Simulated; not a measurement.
L1₂ (Cu3Au-type) Pd3Fe was calculated with PBE (PAW).

Settings: plane-wave cutoff 520 eV, 14×14×14 k mesh, Fermi–Dirac smearing 0.05 eV, spin-polarised with parallel moments, scalar-relativistic PAW data made under PBE.

Properties against volume:

```json
[
 {"V (Å³/atom)": "13.830", "P (GPa)": "12.26", "moment (μB per cell of 4 atoms)": "4.24"},
 {"V (Å³/atom)": "14.124", "P (GPa)": "7.65", "moment (μB per cell of 4 atoms)": "4.26"},
 {"V (Å³/atom)": "14.418", "P (GPa)": "3.58", "moment (μB per cell of 4 atoms)": "4.27"},
 {"V (Å³/atom)": "14.713", "P (GPa)": "-0.02", "moment (μB per cell of 4 atoms)": "4.29"},
 {"V (Å³/atom)": "15.007", "P (GPa)": "-3.19", "moment (μB per cell of 4 atoms)": "4.30"},
 {"V (Å³/atom)": "15.301", "P (GPa)": "-5.99", "moment (μB per cell of 4 atoms)": "4.31"},
 {"V (Å³/atom)": "15.595", "P (GPa)": "-8.45", "moment (μB per cell of 4 atoms)": "4.32"}
]
```
